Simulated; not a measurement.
Base system: PtSe2 in the CdI2 type structure (space group P-3m1, No. 164; a = 3.772 Å, c = 4.818 Å; layered).

Structures relaxed with PBE-D3(BJ), scalar-relativistic without spin-orbit coupling.

Base:

Simulated powder pattern, Cu Kα1, λ = 1.54056 Å (kinematic, ideal powder, no thermal factors, no anomalous dispersion; the 14 strongest lines at most, above 2 %, up to 2θ = 90°):

| 2θ (°) | I/Imax (%) | hkl |
|---|---|---|
| 18.40 | 37 | (001) |
| 27.27 | 18 | (100) |
| 33.10 | 100 | (101) |
| 46.81 | 48 | (012) |
| 48.21 | 37 | (110) |
| 52.02 | 15 | (111) |
| 57.32 | 3.4 | (003) |
| 59.72 | 19 | (021) |
| 64.61 | 12 | (013) |
| 69.46 | 15 | (202) |
| 78.09 | 8.5 | (113) |
| 80.18 | 16 | (211) |
| 84.53 | 5.7 | (203) |
| 89.01 | 17 | (122) |

After one change:

Simulated powder pattern, Cu Kα1, λ = 1.54056 Å (kinematic, ideal powder, no thermal factors, no anomalous dispersion; the 14 strongest lines at most, above 2 %, up to 2θ = 90°):

```csv
2θ (°),I/Imax (%)
20.31,24
27.89,18
34.75,100
49.34,37
50.57,41
53.89,12
57.63,2.6
61.76,19
63.87,4.0
71.08,6.6
73.34,14
79.23,2.2
82.83,17
84.72,11
```

Question: Name the change that was made.
A) pressure 50 GPa
B) pressure 30 GPa
C) pressure 15 GPa
D) pressure 100 GPa

Answer: C, pressure 15 GPa. Its volume per atom is 17.18 Å³ against 19.79 Å³, and its space group is P-3m1 (No. 164).

From pressure 100 GPa on, the axis ratios lie over 15 % from the base's, so the cell there is far from its starting form. Load acts through the strain it causes; cell and atoms are relaxed under it. Stability against distortions was not tested. Competing high-pressure phases were not computed. All final runs are without spin polarisation.
